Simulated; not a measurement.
Abridged output:

```
Relaxation: its limit of steps is 60 (relax.max_steps)
Pseudopotential: Pb, paw, valence charge 14
Pseudopotential: S, paw, valence charge 6
Crystal: 4 atoms, lattice volume = 80.342 Å³
Basis set: ecut = 420 eV, 1559 PW (Γ), exchange–correlation on 60×60×72 points (8 copies of the dense FFT grid, shifted against one another)
Bands: 24, of which v1, the nominal top of the filled ones, is band 20 counted from 1 (19 counted from 0)
Symmetry: 24 space group operations
k-points: 40 of 384
Functional: x = pbesol(κ = 0.804, μ = 0.12345679012345678), c = pbesol(β = 0.046)
SCF iter   1: F=—  HF=-25276.463517 eV  |F-HF|=—  |Δ(HF+E_count)|=         —  Δρ=4.23e-3  dr2=1.25e-2  ethr=1.77e-3  ⟨swp⟩=7.9  Hψ=5313  notcnv=0
SCF iter   2: F=—  HF=-25276.461993 eV  |F-HF|=—  |Δ(HF+E_count)|=   1.52e-3  Δρ=1.67e-3  dr2=2.81e-3  ethr=3.12e-5  ⟨swp⟩=2.7  Hψ=2295  notcnv=0
SCF 1 converged in 6 iterations: F = -25276.460943 eV  dr2 = 1.11e-8
relax step   1: F+E_penalty+E_count = -25276.46094276 eV  Δ(F+E_penalty+E_count) = +0.000e0 eV  max|allowed force component| = 8.882e-16 eV/Å  Δτ_max = 0.0000 Å  P = +49.996 GPa  Ω = 80.342 Å³  (6 SCF iters, dr2 threshold 1.00e-7 eV, accepted)
[... steps on the carried basis left out ...]
relax step   6: F+E_penalty+E_count = -25273.33868710 eV  Δ(F+E_penalty+E_count) = +1.203e-3 eV  max|allowed force component| = 1.388e-15 eV/Å  Δτ_max = 0.0000 Å  P = +74.996 GPa  Ω = 72.236 Å³  stress off target by 4.59e-3 GPa  SCF on the basis re-selected at this cell (its energy is not comparable with the rows above)  (7 SCF iters)
SCF converged after 7 iterations
Free energy (F): -25273.338687 eV
Internal energy: -25273.330868 eV  (E = F + TS)
E sigma→0 (E₀):  -25273.334777 eV
Entropy (-TS):   -0.007820 eV (-1.955 meV/atom)
Fermi energy:    15.295820 eV
--- Forces (eV/Å), atoms counted from 1 ---
  atom   1  Pb    -0.00000000     0.00000000    -0.00000000
  atom   2  Pb     0.00000000    -0.00000000     0.00000000
  atom   3  S     -0.00000000     0.00000000    -0.00000000
  atom   4  S      0.00000000    -0.00000000     0.00000000
--- Stress (GPa, compression-positive) ---
       74.995407       0.000000      -0.000000
        0.000000      74.995407       0.000000
       -0.000000       0.000000      74.996653
  P = ⅓ Tr σ = 74.9958 GPa (749.958 kbar)
--- Relaxed structure (5 steps of the walk, 5 accepted, 1 SCFs on fresh bases) ---
  cell:  # Å, volume = 72.2356 Å³
    - [4.10027254389007, -2.787690547603942e-11, -3.748336528685488e-29]
    - [-2.0501362719208926, 3.550940185462584, 4.775632901395266e-18]
    - [1.4699432508755277e-32, 6.6832203932004246e-18, 4.961295792522164]
  atoms:
    - { symbol: Pb, position: [0.6666666666666666, 0.33333333333333337, 0.25000000000000006] }
    - { symbol: Pb, position: [0.33333333333333337, 0.6666666666666667, 0.7500000000000002] }
    - { symbol: S, position: [0.6666666666666666, 0.33333333333333337, 0.7500000000000002] }
    - { symbol: S, position: [0.33333333333333337, 0.6666666666666667, 0.25000000000000006] }
```

What was computed, and what are the main results?

PbS (space group P6_3/mmc, No. 194), 4 atoms in the cell, with PBEsol (plane waves to 420 eV, PAW, without spin-orbit coupling). The last SCF converged to F = -25273.338687 eV, or -6318.3347 eV per atom, at a pressure of 75.00 GPa. The total energy compares only with runs of the same code, potentials and settings.

No symmetry-breaking start was tried, so stability is untested. This hexagonal structure, with five neighbours around each atom, is a hypothetical one for PbS: the real material has the rock-salt structure at ambient conditions and changes phase under pressure.

Keys are those of the program.
